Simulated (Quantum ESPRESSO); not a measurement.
Checking a run of Quantum ESPRESSO on BeSe (F-43m, 2 atoms in the cell). The aim is a self-consistent single point with DFT, PBEsol, plane waves, PSlibrary PAW (PBE) pseudopotentials.

Smearing width that was meant: 0.02 eV.

Cell that was meant: a = 3.7193 Å, b = 3.7193 Å, c = 3.7193 Å, α = 60.00°, β = 60.00°, γ = 60.00°.

Part of the input:

```fortran
 ecutrho = 240,
 occupations = 'smearing',
 smearing = 'fermi-dirac',
 degauss = 0.02,
 input_dft = 'pbesol',
/
&ELECTRONS
```

Output (repeated stretches shortened):

```
     file Be.pbe-n-kjpaw_psl.1.0.0.UPF: wavefunction(s)  2S 2P renormalized
   [... lines left out ...]
        k(    1) = (   0.0000000   0.0000000   0.0000000), wk =   0.0015026
        k(    2) = (  -0.0909091   0.0909091  -0.0909091), wk =   0.0120210
        k(    3) = (  -0.1818182   0.1818182  -0.1818182), wk =   0.0120210
   [... 53 lines left out ...]

     Dense  grid:    15473 G-vectors     FFT dimensions: (  36,  36,  36)

     Smooth grid:     8393 G-vectors     FFT dimensions: (  30,  30,  30)

     Initial potential from superposition of free atoms

     starting charge       7.9998, renormalised to       8.0000
     Self-consistent Calculation

     iteration #  1     ecut=    40.00 Ry     beta= 0.30

     Threshold (ethr) on eigenvalues was too large:
     Diagonalizing with lowered threshold

     total energy              =    -192.78788622 Ry
     estimated scf accuracy    <       0.02608497 Ry

     iteration #  2     ecut=    40.00 Ry     beta= 0.30

     total energy              =    -192.78531965 Ry
     estimated scf accuracy    <       0.01076350 Ry

     iteration #  3     ecut=    40.00 Ry     beta= 0.30

     total energy              =    -192.78610699 Ry
     estimated scf accuracy    <       0.00020493 Ry

   [... 4 blocks of this kind left out ...]

     iteration #  8     ecut=    40.00 Ry     beta= 0.30

     total energy              =    -192.78621263 Ry
     estimated scf accuracy    <       0.00000004 Ry

     iteration #  9     ecut=    40.00 Ry     beta= 0.30
     End of self-consistent calculation

     the Fermi energy is     5.9530 ev

!    total energy              =    -192.78621265 Ry
     estimated scf accuracy    <          3.4E-09 Ry
     smearing contrib. (-TS)   =      -0.00014676 Ry
     internal energy E=F+TS    =    -192.78606589 Ry

     convergence has been achieved in   9 iterations

     Forces acting on atoms (cartesian axes, Ry/au):

     atom    1 type  1   force =     0.00000000    0.00000000    0.00000000
     atom    2 type  2   force =     0.00000000    0.00000000   -0.00000000

     Total force =     0.000000     Total SCF correction =     0.000000

          total   stress  (Ry/bohr**3)                   (kbar)     P=      -51.34
  -0.00034900   0.00000000   0.00000000          -51.34        0.00        0.00
  -0.00000000  -0.00034900  -0.00000000           -0.00      -51.34       -0.00
   0.00000000   0.00000000  -0.00034900            0.00        0.00      -51.34

   JOB DONE.
```

Question: Is anything amiss in this input, and did it matter?

Answer: The results can be used. The input holds an energy in the wrong unit, which can do harm: a bare number is read in the key's own unit, and eV, Ry (13.6 eV) and Ha (27.2 eV) lie far apart, so the setting ends up far from the one that was meant. Here it did none. The run converged in 9 iterations, and against the sound input the free energy hardly moves (within 1 meV/atom), the pressure stays at -5.13 GPa and the gap on the mesh stays at 2.664 eV.

The sound input it was made from differs as follows (other fixes are possible):
```diff
- degauss = 0.02,
+ degauss = 0.00147,
```

With that input, the run converged in 9 iterations: free energy E − TS -2622.9898 eV; top of the valence band (on the code's own zero) 4.49 eV; gap on the k-point mesh 2.66 eV; pressure -5.13 GPa (DFT, PBEsol, plane waves, PSlibrary PAW (PBE) pseudopotentials).

On the sound input: the starting cell comes from a database of computed structures (which also holds hypothetical and non-ambient phases and stackings), without a prior relaxation at this level. Its lattice was rescaled by a random factor within 2.5 % of one. With a pressure of about -5 GPa the cell is away from its equilibrium volume at this level.
